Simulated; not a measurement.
Abridged output:

```
Pseudopotential: S, paw, valence charge 6
Pseudopotential: W, paw, valence charge 14
Crystal: 3 atoms, lattice volume = 59.394 Å³
Basis set: ecut = 500 eV, 1483 PW (Γ), exchange–correlation on 96×96×200 points (64 copies of the dense FFT grid, shifted against one another)
Bands: 17, of which v1, the nominal top of the filled ones, is band 13 counted from 1 (12 counted from 0)
Symmetry: 12 space group operations
k-points: 57 of 720 (time reversal used)
Functional: x = r2scan, c = r2scan + rvv10(b = 11.95, C = 0.0093); τ floored in thin density (d = 2e-4 eV/Å³)
SCF iter   1: F=—  HF=-12207.605258 eV  |F-HF|=—  |Δ(HF+E_count)|=         —  Δρ=8.10e-3  dr2=3.86e-2  dr2_τ=8.51e-2  ethr=1.77e-3  ⟨swp⟩=6.1  Hψ=5798  notcnv=0
SCF iter   2: F=—  HF=-12207.687251 eV  |F-HF|=—  |Δ(HF+E_count)|=   8.20e-2  Δρ=7.68e-3  dr2=9.86e-2  dr2_τ=6.27e-3  ethr=1.48e-4  ⟨swp⟩=3.0  Hψ=2278  notcnv=0
SCF 1 converged in 8 iterations: F = -12207.675021 eV  dr2 = 2.84e-10
SCF converged after 8 iterations
Free energy (F): -12207.675021 eV
Internal energy: -12207.675021 eV  (E = F + TS)
E sigma→0 (E₀):  -12207.675021 eV
Fermi energy:    10.266301 eV
--- Forces (eV/Å), atoms counted from 1 ---
  atom   1  S      0.00000000    -0.00000000     0.00036443
  atom   2  W      0.00000000     0.00000000     0.00000000
  atom   3  S      0.00000000    -0.00000000    -0.00036443
--- Stress (GPa, compression-positive) ---
        0.006651       0.000000       0.000000
        0.000000       0.006651      -0.000000
        0.000000      -0.000000      -0.004351
  P = ⅓ Tr σ = 0.0030 GPa (0.030 kbar)
```

### Question
What was computed, and what are the main results?

### Answer
WS2, 3 atoms in the cell, with r2SCAN+rVV10, no SOC. The last SCF converged to F = -12207.675021 eV, or -4069.2250 eV per atom, at a pressure of 0.00 GPa. The total energy compares only with runs of the same code, potentials and settings.

With W present, leaving out spin-orbit coupling can change the band edges. Whether these cells are dynamically stable was not tested. The cell was made from WS$_{2}$ in the 2H-MoS2 type structure (space group P6_3/mmc, No. 194; layered, stacked along the Cartesian z axis) by this change: the layers are restacked (one layer a cell, next layer not shifted, start P-6m2; a/√3 is a third of the long diagonal of a hexagonal layer's cell, and shifts in brackets are in units of the in-plane vectors) and relaxed.
